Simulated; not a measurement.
**Sn, element substitutions**

Take Sn (space group I4_1/amd, No. 141) as the base.

```cif
data_Sn2
_chemical_formula_sum 'Sn2'
_space_group_name_H-M_alt 'P 1'
_space_group_IT_number 1
_cell_length_a 4.50146
_cell_length_b 4.50146
_cell_length_c 4.50146
_cell_angle_alpha 97.314
_cell_angle_beta 97.314
_cell_angle_gamma 138.192
loop_
_space_group_symop_operation_xyz
  'x, y, z'
loop_
_atom_site_label
_atom_site_type_symbol
_atom_site_fract_x
_atom_site_fract_y
_atom_site_fract_z
_atom_site_occupancy
Sn1 Sn 0.75000 0.25000 0.50000 1
Sn2 Sn 0.00000 0.00000 0.00000 1
```

Each row replaces one element on all its sites; cell and atoms are relaxed.

All numbers come from PBE, without spin-orbit coupling.

```
case     c/a ratio      density
-------  ---------  -----------
base         0.540   6.94 g/cm³
Sn → Fe      0.534   7.22 g/cm³
Sn → Ir      0.567  19.68 g/cm³
Sn → Cu          ?            ?
```

Some entries are withheld; estimate them.


- Sn → Cu, c/a ratio: 0.526
- Sn → Cu, density: 8.00 g/cm³

Other magnetic orders, which the real material may have, were not ruled out. Stability against distortions was not tested. As relaxed here, Fe, Ir and Cu are hypothetical phases, not in the database extracts checked. Spin-polarised in the final run: Fe; the other runs are not.
